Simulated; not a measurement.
Band offsets of InAs less GaAs at a (001) junction, both in the zinc blende type on the lattice of GaAs strained by +1 %, plain interfaces, from a 6/6 superlattice relaxed at PBE. Every level ran on that geometry; hybrids on coarser meshes.

Methods: PBE (plane waves to 420 eV, PAW); HSE06 (plane waves to 420 eV, PAW); HSE06 with spin-orbit coupling (plane waves to 420 eV, PAW). Geometries and values that name no level are of the first. Values not marked SOC have no spin–orbit coupling; PBE gaps are too small against experiment. Its k-point mesh 8×8×1, Fermi–Dirac width 0.01 eV. HSE06 ran on meshes of its own (5×5×4, 5×5×3, 4×4×1, 4×4×3); its edges and gaps are taken over the mesh and over extra points off it, mostly where PBE has its edges.

```json
[
 {"level": "HSE06", "valence offset (eV)": "+0.30", "conduction offset (eV)": "-0.37", "alignment": "–"},
 {"level": "HSE06+SOC", "valence offset (eV)": "+0.33", "conduction offset (eV)": "-0.36", "alignment": "type I"}
]
```

Why is there no PBE row?

PBE closes the gap, or all but closes it, in a layer or in the superlattice, so band counts don't tell its edges and its line-up can't be trusted.
